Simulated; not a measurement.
Start from V3Si in the A15 (Cr3Si type) structure (space group Pm-3n, No. 223; a = 4.701 Å). Axes: x, y, z lie along the cube axes.

All numbers come from PBE/PAW, without spin-orbit coupling.

Strains are applied to the cell and any free atomic positions relax; under biaxial strain the out-of-plane vector relaxes too.

One change was made to it. Results:

| quantity | base | after |
|---|---|---|
| energy relative to the base (free energy F) | 0 meV/atom | +0.9 meV/atom |
| pressure (mean of the normal stresses, compression positive) | 0.0 GPa | 1.9 GPa |

Question: Which of these changes matches the shifts?
(A) uniaxial strain ε_xx = +0.74 %
(B) strain tensor (xx, yy, zz, yz, xz, xy) = (+0.18, +1.13, +0.05, +0.23, +0.77, −1.61) %
(C) uniaxial strain ε_zz = −3.67 %
(D) biaxial strain −4.65 %, plane normal [001], relaxed out of plane
(E) uniaxial strain ε_yy = −0.94 %

Answer: E, uniaxial strain ε_yy = −0.94 %. For comparison, the pressure in the other runs: uniaxial strain ε_zz = −3.67 % gives 8.0 GPa; uniaxial strain ε_xx = +0.74 % gives -1.4 GPa; biaxial strain −4.65 %, plane normal [001], relaxed out of plane gives 12.4 GPa; strain tensor (xx, yy, zz, yz, xz, xy) = (+0.18, +1.13, +0.05, +0.23, +0.77, −1.61) % gives -2.4 GPa.

Without a gap, meshes like the base's 10×10×10 leave anisotropic stresses uncertain by several tenths of a GPa, and small strain energies with them. Stability against distortions was not tested. Seeded moments were not kept for the base. The final runs are not spin-polarised.
